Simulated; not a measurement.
System: interstitial K in monoclinic ZrO2 (charge state +1). The step: a direct jump of one K atom; the atom moves 1.38 Å along (0.24, -0.07, 0.14) of the unit cell; the moving atom starts with neighbours 2 O at 2.26, O at 2.33, O at 2.39, O at 2.42, O at 2.67, O at 2.71; Zr at 2.55, Zr at 2.79, Zr at 2.89 Å and ends with 2 O at 2.26, O at 2.33, O at 2.39, O at 2.42, O at 2.67, O at 2.71; Zr at 2.55, Zr at 2.79, Zr at 2.89 Å. DFT values are from the program (plane-wave PAW, 420 eV unless said) in a cell of 96 host sites, spin-restricted, static, with no finite-size correction. The charge state is imposed; whether it is stable for some Fermi level was not computed. Sites that were not tried may lie lower. This step alone only carries K back and forth between two equivalent sites; long-range migration also needs other steps, whose barriers are not given here. For the PBE band: the saddle point's order was not checked, and it lies on a symmetry element of the cell, where a band can be held.

```tsv
Level	Forward barrier (eV)	Cost of the band or of the saddle's single point
CHGNet universal potential (has no charge state), its own band	0.06	-
PBE, the Γ point alone, band relaxed	0.23	about 7 core-minutes (a rough figure)
PBE, a 2×2×2 k-point mesh shifted by half a step, same geometries	0.23	roughly 3.0 core-minutes
r2SCAN at 500 eV, the Γ point alone, same geometries	0.26	roughly 40 core-seconds
```

The program is a first-principles code.
